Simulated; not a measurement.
# Smallest direct gap on the k points sampled of SiNF (model structure, P3m1, No. 156, 3 atoms in the cell) at several levels of theory

No measured value is used here.

Task: Put these levels in order of the smallest direct gap on the k points sampled that they give for SiNF (model structure, P3m1, No. 156, 3 atoms in the cell), smallest first: PBE, PBE0, dielectric-dependent PBEsol hybrid.

Result: PBE (5.21 eV), PBE0 (7.66 eV), dielectric-dependent PBEsol hybrid (8.41 eV)

At these levels the smallest gap is indirect and lower: dielectric-dependent PBEsol hybrid 8.01, PBE 4.88, PBE0 7.28 eV. Computed values are for a static lattice.  The dielectric-dependent PBEsol hybrid took an exact-exchange fraction of 0.334 (1/ε∞ as computed). Values are at the PBE-D3(BJ) cell. Cutoffs and k meshes differ between the levels. The program's density-functional and Hartree–Fock values are scalar-relativistic unless marked +SOC, with PAW data made under PBE.

A model structure was made by putting elements into a prototype or built by hand; it is no filed structure, need not be a known phase, and can be a saddle point held by its symmetry.
